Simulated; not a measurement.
InN (zinc blende type) under epitaxial strain on (001)

In-plane vectors held, the normal and the atoms relaxed at PBE; strains carry about 0.1 % of mesh error. Materials are held in the type named, stable or not.

Methods: PBE (plane waves to 420 eV, PAW); PBE with spin-orbit coupling (plane waves to 420 eV, PAW). Geometries and values that name no level are of the first. Values not marked SOC have no spin–orbit coupling; PBE gaps are too small against experiment.

```csv
in-plane lattice of,strain a1 (%),strain a2 (%),strain along the normal (%),PBE gap (eV),HSE06 gap (eV),HSE06+SOC gap (eV)
GaN -1 %,-10.81,-10.81,(withheld),0.00,–,–
GaN,-9.91,-9.91,+11.13,0.00,–,–
GaN +2 %,-8.11,-8.11,+9.29,0.00,–,–
BAs,-4.74,-4.74,+5.67,0.00,–,–
InN -2 %,-2.00,-2.00,+2.49,0.00,–,–
InN +1 %,+1.00,+1.00,-1.31,0.00,–,–
```

Task: Complete the blanks.

Result: 
- GaN -1 %, strain along the normal (%): +12.02
